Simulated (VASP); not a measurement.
## PbF2: transverse stress against strain

PbF2 (fluorite, Fm-3m, 17.071 Å³/atom and stress up to 0.08 GPa in the relaxed cell, cube axes along x, y and z) under an equal strain ε along x and y, with z held. PBEsol in VASP (plane waves, PAW), 600 eV, 10×10×10 Γ-centred mesh, Gaussian smearing 0.05 eV; ions are relaxed, or left where forces stay under 0.02 eV/Å, within the symmetry of each cell. Stress is positive for a compressed cell.

Here s stands for strain and y for stress zz.

```csv
strain (%),stress zz (GPa)
-1.50,1.88
-1.00,1.19
-0.50,0.53
0.00,-0.08
0.50,-0.65
1.00,-1.18
3.00,?
```

The 6 complete rows are fitted with a straight line, y against s. Means: s -0.25000, y 0.282. About the means, the sum of products is -5.3575 and the sum of squares of s is 4.3750; the slope is their ratio. Least squares gives y = -0.024 - 1.2246·s. Residuals (row less fit): 0.067, -0.011, -0.058, -0.056, -0.014, 0.069; standard error 0.063 (degrees of freedom: 4). The slope gives the elastic constant 2C12 = 122 ± 3 GPa (± standard error of the fit, which holds the terms cut off).

### Question
Predict the withheld y at s = 3.00 from the fit, and compare with the calculation.

### Answer
y = -0.024 - 1.2246 × 3.0 = -3.698 GPa. The calculation gives -2.96 GPa, 0.738 GPa above the prediction (15.2 % of the range of y in the table). The row lies outside the fitted rows, so this is an extrapolation. From the scatter of the fitted rows alone, a prediction at this place has a standard error of 0.120 GPa, so the miss is 6.2 times that.

A polynomial of degree 2 through the 11 other runs of the series gives -2.92 there, so most of the miss is curvature that the fit leaves out. Spin-orbit coupling is left out, which can shift these values for the heavy elements here. PbF2 is here the β form. Rows are the converged runs of the series near zero and its far end, less any whose ions stayed unrelaxed beside relaxed ones; series whose fitted rows scatter by over a few per cent of the range, as at a crossing or softening among them, aren't shown in this form. Most that stay on the fit to the last digits aren't either.
